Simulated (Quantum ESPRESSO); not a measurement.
## Worked example: self-consistent single point of BaLaMg14 (P-6m2, 16 atoms in the cell) in Quantum ESPRESSO

Level of theory: PBEsol, GBRV 1.5 ultrasoft (PBESOL) pseudopotentials (plane waves; Quantum ESPRESSO).

This input was run:

```fortran
&CONTROL
 calculation = 'scf',
 prefix = 'scf',
 outdir = './out',
 pseudo_dir = './',
 tprnfor = .true.,
 tstress = .true.,
/
&SYSTEM
 ibrav = 0,
 nat = 16,
 ntyp = 3,
 ecutwfc = 40,
 ecutrho = 200,
 occupations = 'smearing',
 smearing = 'fd',
 degauss = 0.0073499,
/
&ELECTRONS
 conv_thr = 1.0e-11,
/
ATOMIC_SPECIES
Ba   137.3270  ba_pbesol_v1.uspp.F.UPF
La   138.9055  la_pbesol_v1.uspp.F.UPF
Mg    24.3050  mg_pbesol_v1.4.uspp.F.UPF
CELL_PARAMETERS {bohr}
  12.92863639     0.00000000     0.00000000
  -6.46431819    11.19652755     0.00000000
   0.00000000     0.00000000    19.81103831
ATOMIC_POSITIONS {crystal}
Ba    0.00000000    0.00000000    0.50000000
La    0.00000000    0.00000000    0.00000000
Mg    0.00552000    0.50276000    0.00000000
Mg    0.49724000    0.99448000    0.00000000
Mg    0.49724000    0.50276000    0.00000000
Mg    0.00859000    0.50429500    0.50000000
Mg    0.49570500    0.99141000    0.50000000
Mg    0.49570500    0.50429500    0.50000000
Mg    0.17670000    0.82330000    0.24509000
Mg    0.64660000    0.82330000    0.75491000
Mg    0.17670000    0.35340000    0.24509000
Mg    0.17670000    0.82330000    0.75491000
Mg    0.64660000    0.82330000    0.24509000
Mg    0.17670000    0.35340000    0.75491000
Mg    0.66666667    0.33333333    0.24950000
Mg    0.66666667    0.33333333    0.75050000
K_POINTS {automatic}
5 5 3  0 0 0
```

Log, with long lists cut:

```
     Message from routine setup:
     using ibrav=0 with symmetry is DISCOURAGED, use correct ibrav instead
     G-vector sticks info
     --------------------
     sticks:   dense  smooth     PW     G-vecs:    dense   smooth      PW
     Sum        2299    1843    511               136871    97981   14171

     bravais-lattice index     =            0
     lattice parameter (alat)  =      12.9286  a.u.
     unit-cell volume          =    2867.7634 (a.u.)^3
     number of atoms/cell      =           16
     number of atomic types    =            3
     number of electrons       =       161.00
     number of Kohn-Sham states=           97
     kinetic-energy cutoff     =      40.0000  Ry
     charge density cutoff     =     200.0000  Ry
     scf convergence threshold =      1.0E-11
     mixing beta               =       0.7000
     number of iterations used =            8  plain     mixing
     Exchange-correlation= SLA  PW   PSX  PSC
                           (   1   4  10   8   0   0   0)

     crystal axes: (cart. coord. in units of alat)
               a(1) = (   1.000000   0.000000   0.000000 )
               a(2) = (  -0.500000   0.866025   0.000000 )
               a(3) = (   0.000000   0.000000   1.532338 )

     reciprocal axes: (cart. coord. in units 2 pi/alat)
               b(1) = (  1.000000  0.577350 -0.000000 )
               b(2) = (  0.000000  1.154701  0.000000 )
               b(3) = (  0.000000 -0.000000  0.652598 )

     ./ba_pbesol_v1.uspp.F.UPF
     Pseudo is Ultrasoft + core correction, Zval = 10.0
     Using radial grid of  907 points,  7 beta functions with:
     Q(r) pseudized with  6 coefficients,  rinner =    1.700   1.700   1.700
                                                       1.700   1.700   1.700
                                                       1.700

     ./la_pbesol_v1.uspp.F.UPF
     Pseudo is Ultrasoft + core correction, Zval = 11.0
   [... lines left out ...]
        16        Mg     tau(  16) = (   0.5000000   0.2886751   1.1500195  )

     number of k points=    10  Fermi-Dirac smearing, width (Ry)=  0.0073
                       cart. coord. in units 2pi/alat
        k(    1) = (   0.0000000   0.0000000   0.0000000), wk =   0.0266667
        k(    2) = (   0.0000000   0.0000000   0.2175325), wk =   0.0533333
        k(    3) = (   0.0000000   0.2309401   0.0000000), wk =   0.1600000
        k(    4) = (   0.0000000   0.2309401   0.2175325), wk =   0.3200000
        k(    5) = (   0.0000000   0.4618802   0.0000000), wk =   0.1600000
        k(    6) = (   0.0000000   0.4618802   0.2175325), wk =   0.3200000
        k(    7) = (   0.2000000   0.3464102   0.0000000), wk =   0.1600000
        k(    8) = (   0.2000000   0.3464102   0.2175325), wk =   0.3200000
        k(    9) = (   0.2000000   0.5773503   0.0000000), wk =   0.1600000
        k(   10) = (   0.2000000   0.5773503   0.2175325), wk =   0.3200000

     Dense  grid:   136871 G-vectors     FFT dimensions: (  60,  60,  90)

     Smooth grid:    97981 G-vectors     FFT dimensions: (  54,  54,  80)

     Initial potential from superposition of free atoms

     starting charge     156.7536, renormalised to     161.0000

     negative rho (up, down):  1.766E-01 0.000E+00
     Self-consistent Calculation

     iteration #  1     ecut=    40.00 Ry     beta= 0.70
     Davidson diagonalization with overlap
     ethr =  1.00E-02,  avg # of iterations =  6.1

     negative rho (up, down):  1.308E-01 0.000E+00

     total energy              =   -1922.71420855 Ry
     estimated scf accuracy    <       2.83743665 Ry

     iteration #  2     ecut=    40.00 Ry     beta= 0.70
     Davidson diagonalization with overlap
     ethr =  1.76E-03,  avg # of iterations =  7.4

     negative rho (up, down):  1.337E-01 0.000E+00

     total energy              =   -1921.79965741 Ry
     estimated scf accuracy    <      12.37329235 Ry

     iteration #  3     ecut=    40.00 Ry     beta= 0.70
     Davidson diagonalization with overlap
     ethr =  1.76E-03,  avg # of iterations =  6.5

     negative rho (up, down):  1.368E-01 0.000E+00

     total energy              =   -1923.01730464 Ry
     estimated scf accuracy    <       8.98881104 Ry

   [... 12 blocks of this kind left out ...]

     iteration # 16     ecut=    40.00 Ry     beta= 0.70
     Davidson diagonalization with overlap
     ethr =  1.00E-13,  avg # of iterations =  3.0

     negative rho (up, down):  1.436E-01 0.000E+00

     total energy              =   -1923.95130380 Ry
     estimated scf accuracy    <          1.2E-11 Ry

     iteration # 17     ecut=    40.00 Ry     beta= 0.70
     Davidson diagonalization with overlap
     ethr =  1.00E-13,  avg # of iterations =  1.0

     negative rho (up, down):  1.436E-01 0.000E+00
     End of self-consistent calculation

          k = 0.0000 0.0000 0.0000 ( 12213 PWs)   bands (ev):

   -70.3297 -70.3297 -69.9740 -69.9735 -69.9735 -69.9287 -69.9287 -69.9279
   -69.9279 -69.9279 -69.9279 -69.8145 -69.8140 -69.8140 -37.2849 -37.2849
   -37.2849 -37.2849 -37.2830 -37.2830 -36.9487 -36.9487 -36.9445 -36.9384
   -36.9291 -36.9291 -36.9236 -36.9222 -36.9222 -36.9035 -36.9034 -36.8951
   -36.8951 -36.8950 -36.8950 -36.8871 -36.8871 -36.8866 -36.8866 -36.8859
   -36.8853 -36.8829 -36.8829 -36.8824 -36.8824 -36.8822 -36.8822 -36.7855
   -36.7777 -36.7777 -36.7768 -36.7761 -36.7761 -36.7672 -36.7672 -36.7643
   -27.0732 -22.0443 -10.8096 -10.7677 -10.7677  -7.4425  -7.4377  -7.4377
    -0.3717   1.0041   1.1289   3.1507   3.1507   3.5153   3.8204   4.3015
     4.3015   4.3428   4.3428   4.5823   4.5823   4.6224   4.6224   4.6985
     4.9092   4.9271   5.5988   5.9889   6.3014   6.3014   6.4964   6.4964
     7.5753   7.5753   7.5825   7.5829   7.6858   7.6858   7.7096   7.7911
     7.8050

          k = 0.0000 0.0000 0.2175 ( 12208 PWs)   bands (ev):

   -70.3297 -70.3297 -69.9740 -69.9735 -69.9735 -69.9287 -69.9287 -69.9279
   -69.9279 -69.9279 -69.9279 -69.8145 -69.8140 -69.8140 -37.2849 -37.2849
   -37.2849 -37.2849 -37.2830 -37.2830 -36.9487 -36.9487 -36.9445 -36.9384
   -36.9291 -36.9291 -36.9236 -36.9222 -36.9222 -36.9035 -36.9034 -36.8951
   -36.8951 -36.8950 -36.8950 -36.8870 -36.8870 -36.8866 -36.8866 -36.8860
   -36.8851 -36.8830 -36.8829 -36.8823 -36.8823 -36.8822 -36.8822 -36.7855
   -36.7777 -36.7777 -36.7768 -36.7761 -36.7761 -36.7672 -36.7672 -36.7643
   -27.0732 -22.0443 -10.8095 -10.7677 -10.7677  -7.4431  -7.4377  -7.4377
    -0.2052   0.2863   2.0990   3.2751   3.2910   3.2910   3.6602   3.7204
     3.7204   4.0915   4.4326   4.4326   4.5600   4.5600   4.5990   5.2519
     5.3805   5.3805   5.8944   6.2879   6.2879   6.3496   6.3496   6.7021
     6.7021   6.7874   7.1662   7.6185   7.6319   7.6319   7.7605   7.7835
     7.7835

   [... 8 blocks of this kind left out ...]

     the Fermi energy is     5.7413 ev

!    total energy              =   -1923.95130380 Ry
   [... lines left out ...]
     atom    5 type  3   force =    -0.00127079    0.00073369    0.00000000
     atom    6 type  3   force =     0.00249083    0.00143808    0.00000000
     atom    7 type  3   force =    -0.00000000   -0.00287617    0.00000000
     atom    8 type  3   force =    -0.00249083    0.00143808    0.00000000
     atom    9 type  3   force =     0.00007947   -0.00004588   -0.00079697
     atom   10 type  3   force =    -0.00007947   -0.00004588    0.00079697
     atom   11 type  3   force =     0.00000000    0.00009176   -0.00079697
     atom   12 type  3   force =     0.00007947   -0.00004588    0.00079697
     atom   13 type  3   force =    -0.00007947   -0.00004588   -0.00079697
     atom   14 type  3   force =     0.00000000    0.00009176    0.00079697
     atom   15 type  3   force =    -0.00000000   -0.00000000    0.00045733
     atom   16 type  3   force =    -0.00000000   -0.00000000   -0.00045733

     Total force =     0.005963     Total SCF correction =     0.000002

     negative rho (up, down):  1.436E-01 0.000E+00
          total   stress  (Ry/bohr**3)                   (kbar)     P=       -6.94
  -0.00005827   0.00000000  -0.00000000           -8.57        0.00       -0.00
   0.00000000  -0.00005827  -0.00000000            0.00       -8.57       -0.00
   0.00000000   0.00000000  -0.00002501            0.00        0.00       -3.68

   JOB DONE.
```

The run converged in 17 iterations.

The starting cell comes from a database of computed structures (which also holds hypothetical and non-ambient phases and stackings), without a prior relaxation at this level.

Cost on one core of a shared machine: roughly 10 min.
